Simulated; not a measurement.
## Si2N2O (Cmc2₁, No. 36)

Computed with PBEsol (PAW).

Numerical settings: plane-wave cutoff 500 eV, 8×8×8 k mesh, gaussian smearing 0.02 eV, scalar-relativistic PAW data made under PBE.

Cell (relaxed at this level):

```
CELL_PARAMETERS angstrom
      4.46033    -2.75887     0.00000
      4.46033     2.75887     0.00000
      0.00000     0.00000     4.86549
ATOMIC_POSITIONS crystal
  Si 0.02567 0.32751 0.27572
  Si 0.97433 0.67249 0.77572
  Si 0.67249 0.97433 0.27572
  Si 0.32751 0.02567 0.77572
  O  0.78788 0.21212 0.22285
  O  0.21212 0.78788 0.72285
  N  0.09419 0.34218 0.62085
  N  0.90581 0.65782 0.12085
  N  0.65782 0.90581 0.62085
  N  0.34218 0.09419 0.12085
```

| Item | Value |
|---|---|
| band gap | 4.94 eV (on the SCF k mesh) |

Static lattice: no zero-point or thermal effects.

The result took very roughly 4 core-minutes.
